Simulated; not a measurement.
# A computed series for PtS2: response to strain

Start from PtS2 in the CdI2 type structure (space group P-3m1, No. 164; a = 3.5595 Å, c = 4.3825 Å; layered; relaxed with 0.1 eV smearing). This level binds the layers far too strongly: c comes out much shorter than measured, and the crystal is metallic where real bulk PtS2 is a semiconductor. The out-of-plane response below belongs to this over-bound structure. Axes: x lies along a and z along c of the hexagonal cell.

Strains are applied to the cell and any free atomic positions relax; under biaxial strain the out-of-plane vector relaxes too.

Calculations: PBEsol-D3(BJ) (PAW; 420 eV plane waves; no spin-orbit coupling).

Notes on the quantities. pressure: mean of the normal stresses, compression positive.

```json
[
 {"change": "base", "pressure": "0.0 GPa", "out-of-plane strain": "–"},
 {"change": "biaxial strain −2.50 %, plane normal [001], relaxed out of plane", "pressure": "…", "out-of-plane strain": "…"},
 {"change": "biaxial strain −1.00 %, plane normal [001], relaxed out of plane", "pressure": "2.0 GPa", "out-of-plane strain": "+1.15 %"},
 {"change": "biaxial strain −0.50 %, plane normal [001], relaxed out of plane", "pressure": "1.0 GPa", "out-of-plane strain": "+0.55 %"},
 {"change": "biaxial strain +0.50 %, plane normal [001], relaxed out of plane", "pressure": "-1.0 GPa", "out-of-plane strain": "-0.55 %"},
 {"change": "biaxial strain +1.00 %, plane normal [001], relaxed out of plane", "pressure": "-1.9 GPa", "out-of-plane strain": "-1.10 %"},
 {"change": "biaxial strain +1.50 %, plane normal [001], relaxed out of plane", "pressure": "-2.8 GPa", "out-of-plane strain": "-1.63 %"},
 {"change": "biaxial strain +2.00 %, plane normal [001], relaxed out of plane", "pressure": "-3.7 GPa", "out-of-plane strain": "-2.15 %"},
 {"change": "biaxial strain +2.50 %, plane normal [001], relaxed out of plane", "pressure": "-4.6 GPa", "out-of-plane strain": "-2.67 %"},
 {"change": "biaxial strain +3.00 %, plane normal [001], relaxed out of plane", "pressure": "-5.4 GPa", "out-of-plane strain": "-3.17 %"}
]
```

### Question
Some entries are withheld; estimate them.

### Answer

- biaxial strain −2.50 %, plane normal [001], relaxed out of plane, pressure: 5.0 GPa
- biaxial strain −2.50 %, plane normal [001], relaxed out of plane, out-of-plane strain: +3.08 %

Stability against distortions was not tested. The final runs are not spin-polarised.
